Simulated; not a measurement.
Unnamed-code run on ZnCo (P3m1, 2 atoms in the cell): self-consistent single point.

Method of the run: PBEsol, default PAW files made with PBE (plane waves; the unnamed code).

```xyz
2
Lattice="2.6203 0.0000 0.0000 -1.3101 2.2692 0.0000 0.0000 0.0000 4.1925" Properties=species:S:1:pos:R:3 pbc="T T T"
Zn     1.3101     0.7564     0.0500
Co     0.0000     0.0000     2.0963
```
Moments meant for the start (each program seeds them in its own way; μB, in the order of the atoms Zn Co): 0.0 3.0.

Reference input (self-consistent single point, DFT, PBEsol, plane waves, default PAW files made with PBE): basis.ecutwfc = 420 eV; kpoints.mp_grid.grid = 12 12 7; hamiltonian.xc = pbesol; hamiltonian.pseudopotentials = {kind: paw} (the program's default PAW files); magnetization.spin_polarized = true; scf.occupations.method = gaussian; scf.occupations.width = 0.1 eV. This run's input differs from it in these lines:

Unnamed-code input:
```diff
@@ -10,3 +10,3 @@
 basis:
-  ecutwfc: 420.0
+  ecutwfc: 840.0
 kpoints:
```

The program printed (abridged):

```
SCF iter   1: F=—  HF=-8373.762290 eV  |F-HF|=—  |Δ(HF+E_count)|=         —  Δρ=1.24e-1 (↑1.24e-1 ↓9.97e-2)  dr2=2.23e0  dr2_m=2.44e0  M=1.580 μB ∫|m|=1.752 μB  β_m=0.30  ethr=3.10e-3  ⟨swp⟩=5.8  Hψ=21287  notcnv=0
Mixer restart at iter 1: flushing history
all-band conjugate gradients solve this SCF's bands
preconditioner: auto → none
   [... lines left out ...]
SCF iter  12: F=—  HF=-8373.786360 eV  |F-HF|=—  |Δ(HF+E_count)|=   1.56e-8  Δρ=1.26e-6 (↑8.82e-7 ↓1.26e-6)  dr2=3.43e-10  dr2_m=1.73e-10  M=1.426 μB ∫|m|=1.632 μB  β_m=0.81  ethr=3.47e-10  ⟨swp⟩=2.4  Hψ=6396  notcnv=0  defer=174
SCF iter  13: F=-8373.786360 eV  HF=-8373.786360 eV  |F-HF|=4.24e-10  |Δ(HF+E_count)|=  8.91e-11  Δρ=1.12e-6 (↑3.74e-7 ↓1.12e-6)  dr2=5.16e-10  dr2_m=4.07e-11  M=1.426 μB ∫|m|=1.632 μB  ethr=1.18e-12  ⟨swp⟩=5.0  Hψ=16747  notcnv=0
SCF 1 converged in 13 iterations: F = -8373.786360 eV  dr2 = 5.16e-10
Magnetization: 1.4264 μB (15.2132 up, 13.7868 down)
Absolute magnetization: 1.6327 μB (∫|ρ↑−ρ↓|, with the PAW one-centre terms)
Spin contamination: 0.0452 ħ² per cell (⟨S²⟩ above its minimum at these occupations)
Per-site moments (μB) at R_I (Å): [(-0.024687758710324623, 1.0497130631869953), (1.519440117785333, 1.0497130631869953)]
Free energy (F): -8373.786360 eV
Internal energy: -8373.774007 eV  (E = F + TS)
E sigma→0 (E₀):  -8373.780184 eV
Entropy (-TS):   -0.012354 eV (-6.177 meV/atom)
Fermi energy:    14.564847 eV
--- Forces (eV/Å), atoms counted from 1 ---
  atom   1  Zn     0.00000000     0.00000000    -0.34747734
  atom   2  Co    -0.00000000    -0.00000000     0.34747546
--- Stress (GPa, compression-positive) ---
       -9.752392       0.000000       0.000000
       -0.000000      -9.752392       0.000000
        0.000000       0.000000      -8.467560
  P = ⅓ Tr σ = -9.3241 GPa (-93.241 kbar)
  The stress holds the Pulay correction. Without it, at fixed plane waves, as pw.x and ABINIT print it: P = -9.3261 GPa
```

The run converged in 13 iterations. Against the reference run the free energy drops by 2.7 meV/atom, the pressure hardly changes (-9.31 to -9.32 GPa), the largest force moves little (0.348 to 0.347 eV/Å) and the size of the net moment stays at 0.71 μB/atom.

The starting cell comes from a database of computed structures (which also holds hypothetical and non-ambient phases and stackings), without a prior relaxation at this level. Its lattice was rescaled by up to half a per cent. One atom was moved a little off its site on purpose. With one magnetic atom in the cell only a parallel order is possible. The unnamed code's pressure includes its estimate of the finite-basis (Pulay) stress.

Cost on one core of a shared machine: roughly 40 s.
